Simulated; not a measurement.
# Fault energy of cubic AlP on sliding a {111} shuffle plane along <112>

Cell of 6 layers at fixed height, atoms free along the normal alone. Materials are held in the type named, stable or not.

Level of theory: PBE (plane waves to 420 eV, PAW). Scalar-relativistic, without spin–orbit coupling; PBE gaps are too small against experiment.

```tsv
slide (a/6<112>)	γ (mJ/m²)
0.2	101
0.4	378
0.5	564
0.6	764
0.8	1110
1.25	1161
1.5	1245
1.75	1603
```
